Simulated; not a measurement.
# LiNbO3, point defects

The reference is a 10-atom supercell of LiNbO3 (space group R3c, No. 161; a = 5.137 Å, c = 13.887 Å (hexagonal axes)) at its relaxed geometry.

One neutral defect a cell, atoms relaxed at fixed cell.

All numbers come from r2SCAN (PAW, no SOC), earlier PAW set.

```csv
change,pressure,largest displacement of a host atom from its site in the perfect cell
perfect supercell,0.0 GPa,–
H interstitial (started 1.74 Å from the nearest host atom),1.7 GPa,0.10 Å
Nb on a Li site (antisite),9.5 GPa,0.17 Å
Cu on a Nb site,-7.3 GPa,0.13 Å
Zr on a Nb site,___,___
Nb vacancy,4.5 GPa,0.54 Å
```

Some entries are withheld; estimate them.


- Zr on a Nb site, pressure: 6.4 GPa
- Zr on a Nb site, largest displacement of a host atom from its site in the perfect cell: 0.28 Å

The cell is small, so the values are those of an ordered compound at a high defect concentration; dilute-limit values will differ. With Cu on a Nb site, local moments remain (about 0.6 μB on Cu) but cancel over the cell. No Hubbard U is applied and the magnetic state is the run's own (no net moment with Cu on a Nb site, 1 μB a cell with Zr on a Nb site, 5 μB a cell with the Nb vacancy); another magnetic state could change the pressure and the displacements.
